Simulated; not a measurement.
# CoBi3: pressure 0.7 GPa

Base system: CoBi3 (space group Pnma, No. 62; a = 8.7335 Å, b = 4.0272 Å, c = 11.4666 Å; non-magnetic; a cell from a computed database, its experimental status unchecked; made of chains).

It is then changed as follows: cell and atoms relaxed at a pressure of 0.7 GPa.

Calculations: plane-wave PAW DFT at the PBEsol level (unnamed code 420 eV), no SOC. k-mesh 5×9×4 (Γ-centred); smearing 0.05 eV (Fermi–Dirac).

The density increases by 0.16 g/cm³ (11.30 g/cm³ → 11.46 g/cm³) and the shortest interatomic distance shrinks by 0.3 pm to 260.5 pm. The enthalpy H = E + PV relative to the base's energy amounts to +0.11 eV/atom and the band gap remains zero.

Load acts through the strain it causes; cell and atoms are relaxed under it. Whether these cells are dynamically stable was not tested. Seeded moments were not kept for the base. All final runs are without spin polarisation. No dispersion term is included in the PBEsol runs. CoBi3 has a high density of states at the Fermi level and may be magnetic at this level.
